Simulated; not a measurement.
Levels about the gap of amorphous Hf₃₂La₄O₇₀ (106 atoms in a cell of 1446 Å³, 8.48 g/cm³; zone centre alone, so wide bands show as single levels with stretches between that a denser mesh fills), at the geometry that PBE relaxed, where it gives 0.0 GPa on a denser mesh. The participation number counts the atoms over which a state spreads; weights are charges in smoothed Voronoi cells. The levels come from a single point, so bond lengths are those of that geometry. Method of the levels: PBE, scalar-relativistic without spin-orbit coupling. Sampling: the zone centre alone; Fermi-Dirac width 0.02 eV; no spin polarisation. At PBE the highest filled and the lowest empty level lie 3.86 eV apart at the zone centre. The filled levels listed sit mostly on O, and each spreads over fewer atoms than the lowest empty level.

It comes from a melt-quench run on a machine-learned potential (CHGNet), relaxed afterwards by DFT. O atoms were pushed apart under 1.9 Å during the dynamics, to hinder bonds among them. The hot cell started wider than the set density and was brought back towards it in steps. It is the lowest in DFT energy of 4 quenches. It is a model cell: composition and starting density were chosen by hand, and all elements were melted together. No dispersion term was used. Its density started from a set value of 8.28 and ended at 8.48 g/cm³. Cooling (nominally 600 K/ps over its main leg) ran many orders faster than in experiment, which tends to leave more defects and strain. Values belong to this one cell and scatter from quench to quench. Volume and shape were free in the relaxation.

| E - E(highest filled), eV | filling | participation number | largest on | weight O | weight La | weight Hf |
|---|---|---|---|---|---|---|
| -0.30 | filled | 21.4 | O, 3 neighbours | 0.94 | 0.01 | 0.05 |
| -0.28 | filled | 20.0 | O, 3 neighbours | 0.95 | 0.01 | 0.05 |
| -0.24 | filled | 12.1 | O, 3 neighbours | 0.94 | 0.01 | 0.05 |
| -0.22 | filled | 18.5 | O, 3 neighbours | 0.95 | 0.01 | 0.04 |
| -0.14 | filled | 7.7 | O, 2 neighbours | 0.95 | 0.00 | 0.05 |
| -0.09 | filled | 17.1 | O, 3 neighbours | 0.95 | 0.01 | 0.04 |
| 0.00 | filled | 16.6 | O, 3 neighbours | 0.95 | 0.01 | 0.04 |
| 3.86 | empty | 51.3 | Hf, 6 neighbours | 0.47 | 0.11 | 0.42 |
| 3.92 | empty | 21.0 | Hf, 7 neighbours | 0.37 | 0.09 | 0.55 |
| 3.98 | empty | 21.1 | La, 8 neighbours | 0.33 | 0.28 | 0.39 |
| 4.06 | empty | 42.2 | La, 8 neighbours | 0.35 | 0.17 | 0.47 |
| 4.11 | empty | 30.0 | La, 8 neighbours | 0.34 | 0.20 | 0.46 |
| 4.15 | empty | 24.6 | La, 8 neighbours | 0.30 | 0.30 | 0.40 |
| 4.18 | empty | 4.1 | La, 6 neighbours | 0.17 | 0.64 | 0.18 |

Most localised among these is the empty level at +4.18 eV, on a La atom, which has 6 neighbours (O 2.34 Å, O 2.39 Å, O 2.41 Å, O 2.57 Å, O 2.62 Å, O 2.98 Å).
